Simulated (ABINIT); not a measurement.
# A self-consistent single point of NaCl (Fm-3m, 2 atoms in the cell) with ABINIT

Method of the run: PBE, norm-conserving pseudopotentials (PseudoDojo nc-sr-05 PBE standard) (plane waves; ABINIT 10.0.3).

The input file:

```
# NaCl, PseudoDojo nc-sr-05 PBE standard
pp_dirpath "./"
pseudos "Na.upf, Cl.upf"
acell 3*1.0
rprim
        -0.0000000000    5.3450147545    5.3450147545
         5.3450147545   -0.0000000000    5.3450147545
         5.3450147545    5.3450147545   -0.0000000000
natom 2
ntypat 2
znucl 11 17
typat 1 2
xcart
         0.0000000000    0.0000000000    0.0000000000
         5.3450147545    5.3450147545    5.3450147545
ecut 44
occopt 3
tsmear 0.01 eV
nband 13
kptopt 1
ngkpt 5 5 5
nshiftk 1
shiftk 0 0 0
nstep 50
tolvrs 1.0e-11
prtwf 0
prtden 0
```

The program printed (abridged):

```
 Symmetries : space group Fm -3 m (#225); Bravais cF (face-center cubic)

 -outvars: echo values of preprocessed input variables --------
            acell      1.0000000000E+00  1.0000000000E+00  1.0000000000E+00 Bohr
             ecut      4.40000000E+01 Hartree
              ixc     -101130
         kptrlatt        5    0    0      0    5    0      0    0    5
          kptrlen      3.77949618E+01
            natom           2
            nband          13
            ngfft          48      48      48
             nkpt          10
            nstep          50
             nsym          48
           ntypat           2
           occopt           3
            rprim     -0.0000000000E+00  5.3450147545E+00  5.3450147545E+00
                       5.3450147545E+00 -0.0000000000E+00  5.3450147545E+00
                       5.3450147545E+00  5.3450147545E+00 -0.0000000000E+00
          spgroup         225
           tolvrs      1.00000000E-11
           tsmear      3.67493254E-04 Hartree
            typat      1  2
             xred      0.0000000000E+00  0.0000000000E+00  0.0000000000E+00
                       5.0000000000E-01  5.0000000000E-01  5.0000000000E-01
            znucl       11.00000   17.00000

== DATASET  1 ==================================================================

 Real(R)+Recip(G) space primitive vectors, cartesian coordinates (Bohr,Bohr^-1):
 R(1)=  0.0000000  5.3450148  5.3450148  G(1)= -0.0935451  0.0935451  0.0935451
 R(2)=  5.3450148  0.0000000  5.3450148  G(2)=  0.0935451 -0.0935451  0.0935451
 R(3)=  5.3450148  5.3450148  0.0000000  G(3)=  0.0935451  0.0935451 -0.0935451
 Unit cell volume ucvol=  3.0540541E+02 bohr^3
 Angles (23,13,12)=  6.00000000E+01  6.00000000E+01  6.00000000E+01 degrees

 getcut: wavevector=  0.0000  0.0000  0.0000  ngfft=  48  48  48
         ecut(hartree)=     44.000   => boxcut(ratio)=   2.12660

12 -101130 1 -1 1992                          pspcod,pspxc,lmax,lloc,mmax
     nproj     2     2     0

12 -101130 2 -1 1028                          pspcod,pspxc,lmax,lloc,mmax
     nproj     2     2     2

   2.95811227E+02                                ecore*ucvol(ha*bohr**3)

_setup2: Arith. and geom. avg. npw (full set) are    4257.624    4257.607

--- !BeginCycle
solver: {iscf: 7, nstep: 50, nline: 4, wfoptalg: 0, }
tolerances: {tolvrs: 1.00E-11, }
...

     iter   Etot(hartree)      deltaE(h)  residm     vres2
 ETOT  1  -62.212811898112    -6.221E+01 7.356E-02 1.388E+02
 ETOT  2  -62.245167089302    -3.236E-02 3.284E-03 1.296E+01
 ETOT  3  -62.246433763873    -1.267E-03 5.019E-04 6.340E-01
 ETOT  4  -62.246453264509    -1.950E-05 2.545E-04 6.227E-02
 ETOT  5  -62.246454942275    -1.678E-06 6.967E-05 3.016E-03
 ETOT  6  -62.246455492984    -5.507E-07 6.263E-05 3.810E-05
 ETOT  7  -62.246455494865    -1.881E-09 1.584E-05 4.151E-07
 ETOT  8  -62.246455494874    -8.356E-12 2.104E-05 1.364E-08
 ETOT  9  -62.246455494874    -6.324E-13 7.331E-06 1.014E-10
 ETOT 10  -62.246455494872     2.387E-12 2.132E-05 7.558E-13

 At SCF step   10       vres2   =  7.56E-13 < tolvrs=  1.00E-11 =>converged.

 Cartesian components of stress tensor (hartree/bohr^3)
  sigma(1 1)= -1.82196853E-05  sigma(3 2)=  0.00000000E+00
  sigma(2 2)= -1.82196853E-05  sigma(3 1)=  0.00000000E+00
  sigma(3 3)= -1.82196853E-05  sigma(2 1)=  0.00000000E+00

 ----iterations are completed or convergence reached----

 reduced coordinates (array xred) for    2 atoms
       0.000000000000      0.000000000000      0.000000000000
       0.500000000000      0.500000000000      0.500000000000
 cartesian forces (eV/Angstrom) at end:
    1     -0.00000000000000    -0.00000000000000    -0.00000000000000
    2     -0.00000000000000    -0.00000000000000    -0.00000000000000
 frms,max,avg= 0.0000000E+00 0.0000000E+00   0.000E+00  0.000E+00  0.000E+00 e/A
 length scales=  1.000000000000  1.000000000000  1.000000000000 bohr
              =  0.529177208590  0.529177208590  0.529177208590 angstroms
 Fermi (or HOMO) energy (hartree) =   0.08506   Average Vxc (hartree)=  -0.30003
 Eigenvalues (hartree) for nkpt=  10  k points:
 kpt#   1, nband= 13, wtk=  0.00800, kpt=  0.0000  0.0000  0.0000 (reduced coord)
  -1.82252   -0.79072   -0.79072   -0.79072   -0.48843   -0.02405   -0.02405   -0.02405
   0.16241    0.38177    0.38177    0.38177    0.45778
      occupation numbers for kpt#   1
   2.00000    2.00000    2.00000    2.00000    2.00000    2.00000    2.00000    2.00000
   0.00000    0.00000    0.00000    0.00000    0.00000
 prteigrs : prtvol=0 or 1, do not print more k-points.

--- !EnergyTerms
comment             : Components of total free energy in Hartree
kinetic             :  3.34777906991472E+01
hartree             :  2.07660100403461E+01
xc                  : -1.14170459871280E+01
Ewald energy        : -3.43001117306632E+01
psp_core            :  9.68585431632664E-01
local_psp           : -5.91261895323912E+01
non_local_psp       : -1.26154944158156E+01
internal            : -6.22464554948721E+01
'-kT*entropy'       :  2.50878584706553E-16
total_energy        : -6.22464554948721E+01
total_energy_eV     : -1.69381219439537E+03
band_energy         : -9.66523665914683E+00
...

-Cartesian components of stress tensor (GPa)         [Pressure=  5.3604E-01 GPa]
- sigma(1 1)= -5.36041559E-01  sigma(3 2)=  0.00000000E+00
- sigma(2 2)= -5.36041559E-01  sigma(3 1)=  0.00000000E+00
- sigma(3 3)= -5.36041559E-01  sigma(2 1)=  0.00000000E+00

 Calculation completed.
```

The run converged in 10 iterations.

The starting cell has typed, rounded lattice constants, without a prior relaxation at this level. Its lattice was rescaled by up to half a per cent.
